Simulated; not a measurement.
Data:

```yaml
crystal:
  lattice:
    - [0.00000, 0.00000, -2.51687]
    - [-1.26140, 1.78388, -1.25843]
    - [1.26140, 1.78388, -1.25843]
  atoms:
    - { symbol: C, position: [0.00002, 0.99998, 0.99998] }
    - { symbol: C, position: [0.24998, 0.25002, 0.25002] }
```

No spin polarisation.

Level of theory: DFT with r2SCAN, PAW potentials and a 500 eV plane-wave cutoff, no spin-orbit coupling. Γ-centred 16×16×16 mesh, Fermi–Dirac width 0.05 eV.

Question: Predict the electron mass, band gap, gap character and space group.

Answer: The electron mass is 1.6 mₑ along k, 0.27 mₑ across (off the special points). The band gap is 4.34 eV and the gap character is indirect, Γ → Γ–T (71 % along). The space group is Imma (No. 74).

A biaxial case was relaxed in a doubled cell and then solved in the primitive one. The cells carry an imposed strain or load. Masses are band curvatures over ±0.01 Å⁻¹ around the edge. Along k means along the line from Γ to the band edge. Whether these cells are dynamically stable was not tested. The cell was made from C in the diamond structure (space group Fd-3m, No. 227) by this change: biaxial strain +0.21 %, plane normal [110], relaxed out of plane.
